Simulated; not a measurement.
Take ZnSiP$_{2}$ in the chalcopyrite structure (space group I-42d, No. 122; a = 5.306 Å, c = 10.380 Å) as the base. Axes: x, y, z lie along a, b, c of the conventional cell.

All numbers come from an electronic-structure code, LDA, PAW, cutoff 420 eV, no SOC.

One thing is altered: the cell is scaled by 0.9700 in all directions; the atoms relax in the strained cell.

**Question.** Predict the stress tensor and what it implies for the stiffness.

**Answer.** Stress of the strained cell less that of the base (GPa, compression positive):
```
  10.94    0.00    0.00
   0.00   10.94    0.00
   0.00    0.00   10.97
```

Then B = −ΔP/(ΔV/V₀) with ΔV/V₀ = -0.0873 gives secant stiffness values (nonlinear terms included at this strain): B (at held cell shape, above the free-shape value) ≈ 125 GPa.

As a check, the harmonic strain energy −½ V₀ Δσ:ε is 56 meV/atom; the computed energy rise is 50 meV/atom.

Whether these cells are dynamically stable was not tested.
